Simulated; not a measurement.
Surface: Si(100) 2x1 dimer surface, one row of 4 dimers, 5 layers, bottom layer H-capped and fixed, every top atom capped by H; cell 7.7 x 15.3 Å; two neighbouring H replaced by OH; about 5 Å thick over the host's atoms, 24 atoms held; the lower dihydride is canted and the layers over it are shifted sideways by a few tenths of an Å, alike in all states. These are PBE-D3(BJ) (plane waves to 420 eV, PAW) values and carry that method's errors. Sampling: 2x1x1 k points. The slab states were run without spin polarisation. Results hold for this slab, coverage and mesh. Energies are static: no zero-point or thermal part. Each state was relaxed from one prepared geometry.

End state of this step: TMA, bound to one O-H group, takes the H of a neighbouring group, which it binds too. Atoms near the product:

| atom | x (Å) | y (Å) | z (Å) |
|---|---|---|---|
| Si(0) | 1.671 | 0.643 | 7.606 |
| Si(1) | 1.665 | 4.496 | 7.592 |
| Si(2) | -3.594 | 0.643 | 7.607 |
| Si(3) | -3.604 | 4.499 | 7.587 |
| H(28) | -3.063 | 0.611 | 9.010 |
| H(29) | 1.139 | 0.617 | 9.009 |
| H(30) | 1.146 | 4.502 | 8.999 |
| H(31) | -3.070 | 4.527 | 8.993 |
| H(65) | -0.206 | 2.614 | 11.268 |
| Al(a0) | -0.796 | 8.571 | 10.013 |
| C(a1) | -1.075 | 7.133 | 11.336 |
| H(a2) | -1.990 | 7.249 | 11.939 |
| H(a3) | -1.103 | 6.130 | 10.877 |
| H(a4) | -0.237 | 7.112 | 12.049 |
| C(a5) | -1.011 | 2.692 | 10.530 |
| H(a6) | -1.977 | 2.754 | 11.042 |
| H(a7) | -0.861 | 3.591 | 9.922 |
| H(a8) | -0.999 | 1.809 | 9.881 |
| C(a9) | -1.003 | 10.489 | 10.359 |
| H(a10) | -1.023 | 11.082 | 9.433 |
| H(a11) | -1.928 | 10.715 | 10.909 |
| H(a12) | -0.161 | 10.871 | 10.956 |

Question: What energy does it take to move CH4 into the gas, one a cell, with the surface relaxed behind it, and what are its closest contacts before it leaves?

Answer: 0.15 eV. Its closest contacts to the rest of the cell: H(a7)...H(30) 2.39 Å, H(a8)...H(28) 2.54 Å, H(a7)...H(31) 2.57 Å.

Here TMA is trimethylaluminium monomer, Al(CH3)3.
